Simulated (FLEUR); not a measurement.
## Worked example: self-consistent single point of a sheet of HfS2 (3 atoms in the cell) in FLEUR

Method of the run: FLEUR with PBE, all-electron FLAPW (FLEUR), scalar-relativistic valence.

Input as run:

Input of the input generator:

```
HfS2
&input film=f /
1.0000000000 0.0000001302 0.0000000000
-0.5000001128 0.8660253387 0.0000000000
0.0000000000 0.0000000000 4.6982970822
6.8126859161
1.0 1.0 1.0

3
72 0.0000000000 0.0000000000 0.5000000000
16 0.3333333333 0.6666666667 0.5867260000
16 0.6666666667 0.3333333333 0.4132740000

&comp jspins=1 /
&kpt div1=11 div2=11 div3=1 /
&end /
```

```xml
<?xml version="1.0" encoding="UTF-8" standalone="no"?>
<fleurInput fleurInputVersion="0.39">
   <comment>
      HfS2                                                                                                
   </comment>
   <calculationSetup>
      <cutoffs Kmax="4.5" Gmax="13.5" GmaxXC="13.5" numbands="0"/>
      <scfLoop itmax="60" minDistance="0.00001" maxIterBroyd="15" imix="Anderson" alpha="0.05" precondParam="0.0" spinf="2.0"/>
      <coreElectrons ctail="T" frcor="F" kcrel="0" coretail_lmax="0"/>
      <xcFunctional name="pbe" relativisticCorrections="F"/>
      <magnetism jspins="1"/>
      <soc l_soc="F" theta="0.0" phi="0.0" spav="F"/>
      <expertModes spex="0" secvar="F"/>
      <geometryOptimization l_f="T" forcealpha="1.0" forcemix="BFGS" epsdisp="0.00001" epsforce="0.00001"/>
      <ldaU l_linMix="F" mixParam="0.05" spinf="1.0"/>
   </calculationSetup>
   <cell>
      <bzIntegration valenceElectrons="38.0" mode="hist" fermiSmearingEnergy="0.00367493">
         <kPointListSelection listName="default-1"/>
         <!-- k-points included here -->
         <xi:include xmlns:xi="http://www.w3.org/2001/XInclude" href="kpts.xml"> </xi:include>
      </bzIntegration>
      <!-- symmetry operations included here -->
      <xi:include xmlns:xi="http://www.w3.org/2001/XInclude" href="sym.xml"> </xi:include>
      <bulkLattice scale="1.0">
         <bravaisMatrix>
            <row-1>    6.8126859161000004     0.0000008870117063     0.0000000000000000</row-1>
            <row-2>   -3.4063437265209715     5.8999586279472229     0.0000000000000000</row-2>
            <row-3>    0.0000000000000000     0.0000000000000000    32.0080223615576642</row-3>
         </bravaisMatrix>
      </bulkLattice>
   </cell>
   <atomSpecies>
      <species name="Hafnium (Hf)" element="Hf" atomicNumber="72">
         <mtSphere radius="2.68" gridPoints="925" logIncrement="0.014"/>
         <atomicCutoffs lmax="10" lnonsphr="8"/>
         <electronConfig flipSpins="F">
            <coreConfig>(1s1/2) (2s1/2) (2p1/2) (2p3/2) (3s1/2) (3p1/2) (3p3/2) (4s1/2) (3d3/2) (3d5/2) (4p1/2) (4p3/2) (4d3/2) (4d5/2)</coreConfig>
            <valenceConfig>(5s1/2) (5p1/2) (5p3/2) (6s1/2) (4f5/2) (4f7/2) (5d3/2) (5d5/2)</valenceConfig>
            <stateOccupation state="(5d3/2)" spinUp="0.4" spinDown="0.4"/>
            <stateOccupation state="(5d5/2)" spinUp="0.6" spinDown="0.6"/>
         </electronConfig>
         <energyParameters s="6" p="6" d="5" f="5"/>
         <lo type="SCLO" l="0" n="5" eDeriv="0"/>
         <lo type="SCLO" l="1" n="5" eDeriv="0"/>
         <lo type="SCLO" l="3" n="4" eDeriv="0"/>
      </species>
      <species name="Sulfur (S)" element="S" atomicNumber="16">
         <mtSphere radius="1.77" gridPoints="613" logIncrement="0.019"/>
         <atomicCutoffs lmax="8" lnonsphr="6"/>
         <electronConfig flipSpins="F">
            <coreConfig>(1s1/2) (2s1/2) (2p1/2) (2p3/2)</coreConfig>
            <valenceConfig>(3s1/2) (3p1/2) (3p3/2)</valenceConfig>
            <stateOccupation state="(3p1/2)" spinUp="0.6666666666667" spinDown="0.6666666666667"/>
            <stateOccupation state="(3p3/2)" spinUp="1.3333333333333" spinDown="1.3333333333333"/>
         </electronConfig>
         <energyParameters s="3" p="3" d="3" f="4"/>
      </species>
   </atomSpecies>
   <atomGroups>
      <atomGroup species="Hafnium (Hf)">
         <relPos label="                   1">.0000000000 .0000000000 1.000/2.000</relPos>
         <force calculate="T" relaxXYZ="TTT"/>
      </atomGroup>
      <atomGroup species="Sulfur (S)">
         <relPos label="                   2">1.000/3.000 -1.000/3.000 -.4132740000</relPos>
         <relPos label="                   3">-1.000/3.000 1.000/3.000 .4132740000</relPos>
         <force calculate="T" relaxXYZ="TTT"/>
      </atomGroup>
   </atomGroups>
   <output dos="F" band="F" slice="F">
      <checks vchk="F" cdinf="F"/>
      <bandDOS minEnergy="-.5*Htr" maxEnergy="0.5*Htr" sigma="0.015" storeEVData="T"/>
      <vacuumDOS vacdos="F" integ="F" star="F" nstars="0" locx1="0.0" locy1="0.0" locx2="0.0" locy2="0.0" nstm="0" tworkf="0.0"/>
      <unfoldingBand unfoldBand="F" supercellX="1" supercellY="1" supercellZ="1"/>
      <plotting iplot="0" polar="F">
         <plot TwoD="T" vec1="  1.0  0.0  0.0" vec2="  0.0  1.0  0.0" vec3="  0.0  0.0  1.0" zero="  0.0  0.0  0.0" file="plot"/>
      </plotting>
      <chargeDensitySlicing numkpt="0" minEigenval="0.0" maxEigenval="0.0" nnne="0" pallst="F"/>
      <specialOutput eonly="F"/>
      <magneticCircularDichroism mcd="F" energyLo="-10.0" energyUp="0.0"/>
   </output>
  <!-- We include the file relax.xml here to enable relaxations (see documentation) -->
  <xi:include xmlns:xi="http://www.w3.org/2001/XInclude" href="relax.xml"> <xi:fallback/> </xi:include>
</fleurInput>
```

The program printed (abridged):

```
      Welcome to FLEUR        (www.flapw.de)
      MaX-Release 8.1          (www.max-centre.eu)

 ========== k-point set info ==========
 Selected k-point list: default-1
 k-point list type: mesh
 11 x 11 x 1
 Number of k points: 16

 ------------Calculation Setup---------------------------
           1           2           4           8          16
 Number of basis functions:         2070
 Iteration:     1   Distance:       6.37765387 me/bohr^3
 Iteration:     2   Distance:       5.69360440 me/bohr^3
 Iteration:     3   Distance:       2.98431137 me/bohr^3
 Iteration:     4   Distance:       1.94409694 me/bohr^3
 Iteration:     5   Distance:       1.27194736 me/bohr^3
 Iteration:     6   Distance:       0.40196944 me/bohr^3
   [... 7 lines left out ...]
 Iteration:    14   Distance:       0.00020117 me/bohr^3
 Iteration:    15   Distance:       0.00002583 me/bohr^3
 Iteration:    16   Distance:       0.00002411 me/bohr^3
 Iteration:    17   Distance:       0.00001546 me/bohr^3
 Iteration:    18   Distance:       0.00000643 me/bohr^3
 Reset of history

 Run finished successfully
 Stop message:
   Structural relaxation: new displacements generated

[file out, last iteration]
             iter=     19
          p o t e n t i a l   g e n e r a t o r
[...]
          integral of pseudo charge density inside the slab=        0.000000   0.000000
     coulomb potential in the interstitial region:
          density-coulomb potential integrals
          total density-coulomb potenti   -26936.1208867448
          density-effective potential integrals for spin  1
          total density-effective poten   -2.7407885539E+04
          charge density-energy density integrals
          total charge density-energy d   -3.6124593222E+02
 Updated energy parameters for spin:           1
  Atom    1 6s branch from -2.34 to  1.33 htr. ; e_l = -0.2017
  Atom    1 6p branch from -1.13 to  2.14 htr. ; e_l = -0.0669
  Atom    1 5d branch from -7.47 to  0.39 htr. ; e_l = -0.0567
  Atom    1 5f branch from -0.51 to  2.06 htr. ; e_l =  0.1892
  Atom    1 5s branch from-18.69 to -2.34 htr. ; e_l(l -2.3508
  Atom    1 5p branch from-13.79 to -1.13 htr. ; e_l(l -1.2159
  Atom    1 4f branch from -9.99 to -0.51 htr. ; e_l(l -0.5052
  Atom    2 3s branch from -7.58 to  1.00 htr. ; e_l = -0.6592
  Atom    2 3p branch from -5.55 to  1.60 htr. ; e_l = -0.4208
  Atom    2 3d branch from -9.99 to  2.12 htr. ; e_l = -0.2098
  Atom    2 4f branch from -9.99 to  5.40 htr. ; e_l = -0.0447
[...]
 fermi energy and band-weighting factors:
at   0.54545  -0.09091   0.00000   k-weight:    0.049587
   30 eigenvalues :
   -2.350770   -1.202209   -1.197419   -1.196946   -0.516153   -0.511813   -0.511505   -0.511347
   -0.511267   -0.510847   -0.510481   -0.504185   -0.483370   -0.247389   -0.190928   -0.161713
   -0.161326   -0.127681   -0.124580   -0.019077    0.076239    0.080212    0.141201    0.162816
    0.171683    0.200173    0.246816    0.267665    0.274050    0.291257
   [... 2 blocks of this kind left out ...]

[...]
FERMIE:
          first approx. to ef    (T=0)  :  -0.074008 htr   (energy of the highest occ. eigenvalue)
          number of occ. states  (T=0)  :        304
          first approx. to seigv (T=0)  : -23.015726 htr
          sum of weights of occ. states :  19.000000
          sum of semicore charge        :   0.000000 e
FERHIS:  Fermi-Energy by histogram:
          bandgap                     :   0.042529 htr
          charge neutrality (T=0)     :   0.000000    (zero if the highest occ. eigenvalue is "entirely" occupied)
     EF_NEWTON:  Adjust Fermi-Energy by Newton-Method.
               Number of iterations needed  :   4
               The error in the weight is   :  0.55386E-13
               The error in ef is           : -0.10184E-11 htr
     -->  new fermi energy            :  -0.055271 htr
          valence charge              :  38.000000 e
          actual charge blw ef-8kt    :  37.966942 e
          actual charge blw ef+8kt    :  38.000000 e
          number of occ. states       :       306
          sum of the valence weights  :   19.000000
          entropy         :   0.002779 *kb htr/K =   0.00000 htr/K
          sum of val. single particle energies:       -23.0157177611 htr
 Direct bandgap for spin            1 :    7.5266073325384375E-002  Htr
 at k-point           16  with k-vector    0.0000000000000000        0.0000000000000000        0.0000000000000000
          valence density: spin= 1
[...]
     l-like charge
     atom     s        p        d        f        total
 -->  1    2.31588  6.27443  1.43218 14.06773   24.11399
 -->  2    1.14296  1.95874  0.01972  0.00085    3.12245
          total charge for spin  1=   38.000000
          interst. charge =       7.641108
          mt charge=             24.113991    3.122451
          total charge  =   38.000000
          z= 72.     r(1)=  0.645805E-05     dx= 0.014000     m.t.index= 925
               n    l     j    energy       weight
               1.   0.   0.5-2396.0134      2.0000
               2.   0.   0.5 -409.4124      2.0000
               2.   1.   0.5 -390.9769      2.0000
   [... 11 lines left out ...]
          atom type    1  (spin 1)
          kinetic energy=  0.163495363286E+05     sum of the eigenvalues= -0.924239897418E+04
          0.00000084  electrons lost from core.
          z= 16.     r(1)=  0.157760E-04     dx= 0.019000     m.t.index= 613
               n    l     j    energy       weight
               1.   0.   0.5  -88.2086      2.0000
               2.   0.   0.5   -7.5862      2.0000
               2.   1.   0.5   -5.5876      2.0000
               2.   1.   1.5   -5.5413      4.0000
          atom type    2  (spin 1)
          kinetic energy=  0.387578414119E+03     sum of the eigenvalues= -0.224929890263E+03
          0.00121071  electrons lost from core.
          total charge for spin  1=  104.000000
          interst. charge =       7.643520
          mt charge=             70.114000   13.121240
          total charge  =  104.000000
          zc=   104.000000     qfix=    1.000000
     t o t a l  e n e r g y
          sum of eigenvalues =             -9715.2744724679
          density-coulomb potential int   -26936.1208867448
          density-effective potential i   -27407.8855387852
          charge density-ex.-corr.energ     -361.2459322199
          el.-nucl. inter. diff. m.t.      18784.0080885372
          Madelung term for atom type:       -20.8894576316
          el.-nucl. inter. diff. m.t.        933.6380366501
          Madelung term for atom type:       -21.1725121007
 ---->    total energy=                   -15896.4034041947 htr
 ---->    (input%tkb*entropy) TS=              0.0000102126 htr
 ---->    free energy=                    -15896.4034144072 htr
      extrapolation for T->0
 ---->    total electron energy=          -15896.4034093009 htr
 ***** TOTAL FORCES ON ATOMS *****
 TOTAL FORCE FOR ATOM TYPE=  1  X=  0.000   Y=  0.000   Z= 16.004
                       FX_TOT= 0.000000 FY_TOT= 0.000000 FZ_TOT= 0.000000
 TOTAL FORCE FOR ATOM TYPE=  2  X=  3.406   Y= -1.967   Z=-13.228
                       FX_TOT= 0.000000 FY_TOT= 0.000000 FZ_TOT=-0.000111
```

The run converged in 18 iterations. FLEUR gives forces in its relaxation mode, with a further iteration, so its stop message speaks of a relaxation.

The starting cell was generated: these elements placed on a structure prototype, without a prior relaxation; it need not be a known phase or ordering of this composition. Its lattice was rescaled in the plane by a random factor within 2.5 % of one. Spin-orbit coupling is off. Values depend on the basis (sphere radii, cutoffs, local orbitals), which need not be converged.

Cost on one core of a shared machine: roughly 20 min.
